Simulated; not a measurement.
## How the chemistry of the join moves the hole barrier: NiGe (0 0 1) on silicon (0 0 1)

Periodic stacks without vacuum, NiGe (0 0 1) on silicon (0 0 1); both interfaces of a cell carry the change, in one in-plane cell and from one registry, and each cell is one relaxation from one start. Barriers are from the Fermi level to the substrate's bulk edges by the potential line-up, at PBE, whose gaps run too small. 3 further cells gave no line-up that passed the checks and are left out.

Plane-wave PAW runs of the program, PBE at 420 eV, without spin–orbit coupling or a Hubbard term. The relaxations are without spin polarisation. The cells are models built for this series, cut from the relaxed bulk crystals, not measured interface structures. The NiGe film is strained to fit silicon's in-plane cell (strains of 0.015 and 0.046 along the two in-plane directions), so the barriers are those of a strained film.

| interface | hole barrier (eV) | electron barrier (eV) | shift of the hole barrier (eV) | Pauling electronegativity of the guest |
|---|---|---|---|---|
| as cut | 0.08 | 0.53 | 0 | – |
| Al on 2 of 4 substrate sites at each interface | 0.08 | 0.53 | 0.00 | 1.61 |
| B on 2 of 4 substrate sites at each interface | 0.13 | 0.48 | +0.05 | 2.04 |
| Sb on 2 of 4 substrate sites at each interface | 0.44 | 0.17 | +0.36 | 2.05 |

Shifts are against the cell as cut, whose hole barrier is 0.08 eV. They span 0.00 to +0.36 eV: 0 changes lower it by 0.1 eV or more, 1 raise it as much, and 2 leave it within 0.1 eV.
